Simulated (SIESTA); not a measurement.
Worked example: self-consistent single point of YN (Fm-3m, 2 atoms in the cell) in SIESTA

Method: SIESTA with GGA PBE, numerical atomic orbitals DZP, PseudoDojo PBE standard norm-conserving potentials (rewritten from UPF to PSML).

Input as run:

```
# files in the folder: Y.psml N.psml (PseudoDojo PBE standard)
SystemName  YN
SystemLabel yn

NumberOfAtoms                2
NumberOfSpecies              2
%block ChemicalSpeciesLabel
  1 39 Y
  2 7 N
%endblock ChemicalSpeciesLabel
LatticeConstant              1.0 Ang
%block LatticeVectors
     0.000000000    2.491696000    2.491696000
     2.491696000    0.000000000    2.491696000
     2.491696000    2.491696000    0.000000000
%endblock LatticeVectors
AtomicCoordinatesFormat      Ang
%block AtomicCoordinatesAndAtomicSpecies
     0.000000000    0.000000000    0.000000000  1
     2.491696000    2.491696000    2.491696000  2
%endblock AtomicCoordinatesAndAtomicSpecies

XC.functional                GGA
XC.authors                   PBE
PAO.BasisSize                DZP
PAO.EnergyShift              0.005 Ry
MeshCutoff                   350 Ry
%block kgrid.MonkhorstPack
    6   0   0  0.0
    0   6   0  0.0
    0   0   6  0.0
%endblock kgrid.MonkhorstPack
OccupationFunction           MP
OccupationMPOrder            0
ElectronicTemperature        3156.43 K

MaxSCFIterations             150
SCF.Mixer.Method             Broyden
SCF.Mixer.Weight             0.2
SCF.Mixer.History            6
SCF.DM.Tolerance             1.0E-05
Diag.ParallelOverK           true
WriteForces                  true
```

Output (repeated stretches shortened):

```
reinit: Reading from file input.fdf

reinit: System Name: YN
reinit: System Label: yn

coor:   Atomic-coordinates input format  =     Cartesian coordinates
coor:                                          (in Angstroms)

siesta: Atomic coordinates (Bohr) and species
siesta:      0.00000   0.00000   0.00000  1        1
siesta:      4.70862   4.70862   4.70862  2        2

siesta: System type = bulk

initatomlists: Number of atoms, orbitals, and projectors:      2    32    26

siesta: ******************** Simulation parameters ****************************
redata: Spin configuration                          = none
redata: Time-Reversal Symmetry                      = T
redata: Number of Atomic Species                    =        2
redata: Mesh Cutoff                                 =   350.0000 Ry
redata: Net charge of the system                    =     0.0000 |e|
redata: Min. number of SCF Iter                     =        0
redata: Max. number of SCF Iter                     =      150
redata: SCF convergence failure will abort job
redata: SCF mix quantity                            = Hamiltonian
redata: Mix DM or H after convergence               =   F
redata: Recompute H after scf cycle                 =   F
redata: Mix DM in first SCF step                    =   T
redata: No kicks to SCF
redata: DM Mixing Weight for Kicks                  =     0.5000
redata: Require Harris convergence for SCF          =   F
redata: Harris energy tolerance for SCF             =     0.000100 eV
redata: Require DM convergence for SCF              =   T
redata: DM tolerance for SCF                        =     0.000010
redata: Require EDM convergence for SCF             =   F
redata: EDM tolerance for SCF                       =     0.001000 eV
redata: Require H convergence for SCF               =   T
redata: Hamiltonian tolerance for SCF               =     0.001000 eV
redata: Require (free) Energy convergence for SCF   =   F
redata: (free) Energy tolerance for SCF             =     0.000100 eV
redata: Using DFT-D3 dispersion                     =   F
redata: Using Saved Data (generic)                  =   F
redata: Method of Calculation                       = Diagonalization
redata: Electronic Temperature                      =  3156.4300 K
redata: Number of TDED substeps                     =        3
redata: Dynamics option                             = Single-point calculation
redata: Save all siesta data in one NC              =   F
redata: ***********************************************************************

%block SCF.Mixers
  Broyden
%endblock SCF.Mixers

%block SCF.Mixer.Broyden
  # Mixing method
  method broyden

  # Mixing options
  weight 0.2000
  weight.linear 0.2000
  weight.prime 0.2000
  history 6
%endblock SCF.Mixer.Broyden

DM_history_depth set to one: no extrapolation allowed by default for geometry relaxation
Size of DM history Fstack: 1
Total number of electrons:    16.000000
Total ionic charge:    16.000000

* ProcessorY, Blocksize:    1  33

* Orbital distribution balance (max,min):    32    32

k-point displ. along   1 input, could be:     0.00    0.50
k-point displ. along   2 input, could be:     0.00    0.50
k-point displ. along   3 input, could be:     0.00    0.50
 Kpoints in:          144 . Kpoints trimmed:          132

siesta: k-grid: Number of k-points = 132
siesta: k-points from Monkhorst-Pack grid
siesta: k-cutoff (effective) =    10.571 Ang
siesta: k-point supercell and displacements
siesta: k-grid:     6     0     0      0.000
siesta: k-grid:     0     6     0      0.000
siesta: k-grid:     0     0     6      0.000

diag: Algorithm                                     = D&C
diag: Parallel over k                               =   F
diag: Use parallel 2D distribution                  =   F
diag: Parallel block-size                           = 33
diag: Parallel distribution                         =     1 x     1
diag: Used triangular part                          = Lower
diag: Absolute tolerance                            =  0.100E-15
diag: Orthogonalization factor                      =  0.100E-05
diag: Memory factor                                 =  1.0000

superc: Internal auxiliary supercell:     7 x     7 x     7  =     343
superc: Number of atoms, orbitals, and projectors:    686  10976   8918

                        Single-point calculation

superc: Internal auxiliary supercell:     7 x     7 x     7  =     343
superc: Number of atoms, orbitals, and projectors:    686  10976   8918

outcell: Unit cell vectors (Ang):
        0.000000    2.491696    2.491696
        2.491696    0.000000    2.491696
        2.491696    2.491696    0.000000

outcell: Cell vector modules (Ang)   :    3.523790    3.523790    3.523790
outcell: Cell angles (23,13,12) (deg):     60.0000     60.0000     60.0000
outcell: Cell volume (Ang**3)        :     30.9396
new_DM -- step:     1
Initializing Density Matrix...

Attempting to read DM from file... Failed...
DM filled with atomic data:

InitMesh: MESH = 36 x 36 x 36 = 46656
InitMesh: Mesh cutoff (required, used) =   350.000   432.691 Ry

stepf: Methfessel-Paxton step function
       Using Hermite-Gauss polynomials of order  0

        iscf     Eharris(eV)        E_KS(eV)     FreeEng(eV)     dDmax    Ef(eV) dHmax(eV)
   scf:    1    -1374.283560    -1390.493108    -1390.493108  1.765186 -7.943139 11.301899
   scf:    2    -1397.577589    -1395.001624    -1395.002184  0.172792 -7.414533  2.872327
   scf:    3    -1395.372170    -1395.353156    -1395.357898  0.088533 -7.174106  0.433012
   scf:    4    -1395.290365    -1395.341978    -1395.345224  0.039505 -7.293982  0.784584
   scf:    5    -1395.355649    -1395.364173    -1395.368844  0.034253 -7.225999  0.195249
   scf:    6    -1395.366785    -1395.365661    -1395.370203  0.003552 -7.231513  0.091660
   scf:    7    -1395.366256    -1395.365987    -1395.370482  0.002097 -7.232182  0.052528
   scf:    8    -1395.366282    -1395.366195    -1395.370615  0.002265 -7.234531  0.005672
   scf:    9    -1395.366179    -1395.366187    -1395.370616  0.000197 -7.233682  0.000247
   scf:   10    -1395.366187    -1395.366187    -1395.370616  0.000056 -7.233598  0.000079
   scf:   11    -1395.366187    -1395.366187    -1395.370616  0.000005 -7.233584  0.000055

SCF Convergence by DM+H criterion
max |DM_out - DM_in|         :     0.0000049247
max |H_out - H_in|      (eV) :     0.0000547603
SCF cycle converged after 11 iterations

Using DM_out to compute the final energy and forces

siesta: E_KS(eV) =            -1395.3662

siesta: E_KS - E_eggbox =     -1395.3662

siesta: Atomic forces (eV/Ang):
     1    0.000000    0.000000   -0.000000
     2   -0.000000    0.000000    0.000000
   Tot    0.000000    0.000000    0.000000
   Max    0.000000
   Res    0.000000    sqrt( Sum f_i^2 / 3N )
   Max    0.000000    constrained

Stress tensor Voigt[x,y,z,yz,xz,xy] (kbar):       54.81       54.81       54.81       -0.00       -0.00       -0.00
(Free)E + p*V (eV/cell)    -1396.4291
Target enthalpy (eV/cell)    -1395.3706

siesta: Program's energy decomposition (eV):
siesta: Ebs     =      -362.359336
siesta: Eions   =      2172.341616
siesta: Ena     =       475.983538
siesta: Ekin    =       500.654953
siesta: Enl     =        92.125042
siesta: Eso     =         0.000000
siesta: Edftu   =         0.000000
siesta: DEna    =         7.556376
siesta: DUscf   =         0.842868
siesta: DUext   =         0.000000
siesta: Ex      =      -277.307098
siesta: Ec      =       -22.880251
siesta: Exc     =      -300.187349
siesta: Eharris =     -1395.366187
siesta: Etot    =     -1395.366187
siesta: FreeEng =     -1395.370616

siesta: Stress tensor (static) (eV/Ang**3):
siesta:     0.034213   -0.000000   -0.000000
siesta:    -0.000000    0.034213   -0.000000
siesta:    -0.000000   -0.000000    0.034213

siesta: Cell volume =         30.939633 Ang**3

siesta: Pressure (static):
siesta:                Solid            Molecule  Units
siesta:          -0.00037262         -0.00037262  Ry/Bohr**3
siesta:          -0.03421275         -0.03421275  eV/Ang**3
siesta:         -54.81486390        -54.81486390  kBar
```

The run converged in 11 iterations.

The starting cell comes from a database of computed structures (which also holds hypothetical and non-ambient phases and stackings), without a prior relaxation at this level. Its lattice was rescaled by a random factor within 2.5 % of one. Values carry the incompleteness of an atom-centred basis. With a pressure of about -5 GPa the cell is away from its equilibrium volume at this level.

Cost on one core of a shared machine: roughly 40 s.
